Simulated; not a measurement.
The reference is BeSe in the zinc blende structure (space group F-43m, No. 216).

```xyz
2
Lattice="0.0000 2.5888 2.5888 2.5888 0.0000 2.5888 2.5888 2.5888 0.0000" Properties=species:S:1:pos:R:3 pbc="T T T"
Be     0.0000     0.0000     0.0000
Se     1.2944     1.2944     1.2944
```

Cartesian axes are those of the cell as printed.

The values are results of plane-wave PAW DFT at the PBE level (unnamed code 420 eV), without spin-orbit coupling, not measurements.

One thing is altered: the cell is stretched by 2.50 % along z with no lateral relaxation; the atoms relax in the strained cell.

### Question
Predict the stress tensor and what it implies for the stiffness.

### Answer
Stress of the strained cell less that of the base (GPa, compression positive):
```
  -1.11    0.00    0.00
   0.00   -1.11    0.00
   0.00    0.00   -3.10
```

Then −Δσ_ii/ε with ε = 0.0250 gives secant stiffness values (nonlinear terms included at this strain): C33 ≈ 124 GPa, C13 ≈ 44 GPa and C23 ≈ 44 GPa.

As a check, the harmonic strain energy −½ V₀ Δσ:ε is 4.2 meV/atom; the computed energy rise is 4.2 meV/atom.

No phonon test of stability was made.
